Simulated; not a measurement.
Base system: SiS$_{2}$ (space group I-42d, No. 122; a = 5.6515 Å, c = 8.7188 Å). Axes: x, y, z lie along a, b, c of the conventional cell.

All numbers come from Kohn–Sham DFT with the PBE functional, run with PAW and 420 eV plane waves, without spin-orbit coupling, earlier PAW set.

Strains are applied to the cell and any free atomic positions relax; under biaxial strain the out-of-plane vector relaxes too.

One change was made to it. Results:

The band gap drops by 0.06 eV (3.27 eV → 3.21 eV); the energy increases by 6.2 meV/atom.

Question: Which of these changes matches the shifts?
A) strain tensor (xx, yy, zz, yz, xz, xy) = (−1.85, +0.58, +1.92, +2.18, −0.80, −0.64) %
B) biaxial strain −1.06 %, plane normal [001], relaxed out of plane
C) strain tensor (xx, yy, zz, yz, xz, xy) = (+1.15, +0.96, +0.23, +0.50, −0.29, +0.81) %

Answer: A, strain tensor (xx, yy, zz, yz, xz, xy) = (−1.85, +0.58, +1.92, +2.18, −0.80, −0.64) %. For comparison, the energy relative to the base in the other runs: strain tensor (xx, yy, zz, yz, xz, xy) = (+1.15, +0.96, +0.23, +0.50, −0.29, +0.81) % gives +1.4 meV/atom; biaxial strain −1.06 %, plane normal [001], relaxed out of plane gives +0.4 meV/atom.

Stability against distortions was not tested.
